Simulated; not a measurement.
## Alloy series in InP

Take InP in the zinc blende structure (space group F-43m, No. 216; a = 5.960 Å) as the base.

The other end (x = 1) is AlP in the zinc blende structure (space group F-43m, No. 216): 20.89 Å³/atom, gap 1.63 eV.

Al replaces a fraction x of In; each row is one arrangement (x, atoms in the cell, starting space group or random), fully relaxed.

Calculations: DFT with PBE, PAW potentials and a 420 eV plane-wave cutoff, spin-orbit coupling left out.

Notes on the quantities. deviation of the volume from the linear: Vegard-type) interpolation; gap character: in this cell's own zone, which can be folded.

```json
[
 {"change": "base", "deviation of the volume from the linear": "–", "gap character": "direct at Γ", "mixing energy": "–"},
 {"change": "x(Al) = 0.25, 8 atoms, P-4m2", "deviation of the volume from the linear": "-0.6 %", "gap character": "direct at Γ", "mixing energy": "+14 meV/atom"},
 {"change": "x(Al) = 0.25, 8 atoms, I-42m", "deviation of the volume from the linear": "-0.8 %", "gap character": "direct at Γ", "mixing energy": "+5 meV/atom"},
 {"change": "x(Al) = 0.25, 8 atoms, Cm", "deviation of the volume from the linear": "-0.6 %", "gap character": "direct at Γ", "mixing energy": "+13 meV/atom"},
 {"change": "x(Al) = 0.5, 8 atoms, I-42d", "deviation of the volume from the linear": "-1.1 %", "gap character": "direct at Γ", "mixing energy": "+2 meV/atom"},
 {"change": "x(Al) = 0.5, 4 atoms, R3m", "deviation of the volume from the linear": "[?]", "gap character": "[?]", "mixing energy": "[?]"},
 {"change": "x(Al) = 0.75, 8 atoms, Amm2", "deviation of the volume from the linear": "-0.6 %", "gap character": "indirect, Γ → T", "mixing energy": "+19 meV/atom"},
 {"change": "x(Al) = 0.75, 8 atoms, P-4m2", "deviation of the volume from the linear": "-0.6 %", "gap character": "–", "mixing energy": "+14 meV/atom"}
]
```

Q: Some entries are withheld; estimate them.

A: 
- x(Al) = 0.5, 4 atoms, R3m, deviation of the volume from the linear: -0.7 %
- x(Al) = 0.5, 4 atoms, R3m, gap character: indirect, Γ → F
- x(Al) = 0.5, 4 atoms, R3m, mixing energy: +30 meV/atom

These are small ordered cells, not random alloys; other orderings at the same x differ. Stability against distortions was not tested. Labels are those of the standard path for the cell's own space group.
